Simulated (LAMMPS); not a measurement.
Quenches with several potentials: a melt of SiC (zinc blende), cooled from 4350 K to 300 K at 1e+13 K/s, at zero pressure.

Potentials compared:
- MEAM SiC.meam: classical MD, pair style meam, file SiC.meam (LAMMPS)
- SiC.edip: classical MD, pair style edip/multi, file SiC.edip (LAMMPS)
- SiC.gw: classical MD, pair style gw, file SiC.gw (LAMMPS)
- SiC.vashishta: classical MD, pair style vashishta, file SiC.vashishta (LAMMPS); P. Vashishta, R. K. Kalia, A. Nakano, and J. P. Rino. J. Appl. Phys. 101, 103515 (2007).
- SiCGe.tersoff-Si(D)-C: classical MD, pair style tersoff, file SiCGe.tersoff (SiCGe.tersoff-Si(D)-C) (LAMMPS); Tersoff, Phys Rev B, 39, 5566 (1989)
- SiC_Erhart-Albe.tersoff: classical MD, pair style tersoff, file SiC_Erhart-Albe.tersoff (LAMMPS); Erhart and Albe, Phys Rev B, 71, 035211 (2005)

```json
[
 {"potential": "SiC.edip", "state": "glass", "density": "2.67 g/cm³ (one sample)", "coordination number of C by Si": "2.52 (counted to 2.22 Å)", "most common C-Si-C angle": "-", "energy above the crystal": "0.385 eV/atom", "rough cost (ms per atom and simulated ps)": "1 to 3"},
 {"potential": "MEAM SiC.meam", "state": "glass", "density": "3.04 g/cm³ (one sample)", "coordination number of C by Si": "3.72 (counted to 2.54 Å)", "most common C-Si-C angle": "-", "energy above the crystal": "0.515 eV/atom", "rough cost (ms per atom and simulated ps)": "3 to 10"},
 {"potential": "SiC.gw", "state": "glass", "density": "3.14 g/cm³ (one sample)", "coordination number of C by Si": "3.90 (counted to 2.30 Å)", "most common C-Si-C angle": "at the 3° bin centred on 112.5°, after smoothing over three bins (mean of all 110°)", "energy above the crystal": "0.256 eV/atom", "rough cost (ms per atom and simulated ps)": "3 to 10"},
 {"potential": "SiCGe.tersoff-Si(D)-C", "state": "glass", "density": "2.36 g/cm³ (one sample)", "coordination number of C by Si": "1.60 (counted to 2.34 Å)", "most common C-Si-C angle": "-", "energy above the crystal": "0.454 eV/atom", "rough cost (ms per atom and simulated ps)": "1 to 3"},
 {"potential": "SiC_Erhart-Albe.tersoff", "state": "glass", "density": "2.32 g/cm³ (one sample)", "coordination number of C by Si": "2.02 (counted to 2.42 Å)", "most common C-Si-C angle": "-", "energy above the crystal": "0.513 eV/atom", "rough cost (ms per atom and simulated ps)": "1 to 3"},
 {"potential": "SiC.vashishta", "state": "glass", "density": "2.99 g/cm³ (one sample)", "coordination number of C by Si": "3.81 (counted to 2.42 Å)", "most common C-Si-C angle": "at the 3° bin centred on 109.5°, after smoothing over three bins (mean of all 110°)", "energy above the crystal": "0.335 eV/atom", "rough cost (ms per atom and simulated ps)": "10 to 30"}
]
```

Costs are rough: whole-run CPU time with set-up and analysis, from shared machines, in bands a factor of about three wide.

Caution: at ambient pressure real SiC sublimes or decomposes before or as it melts, so this liquid is the model's.
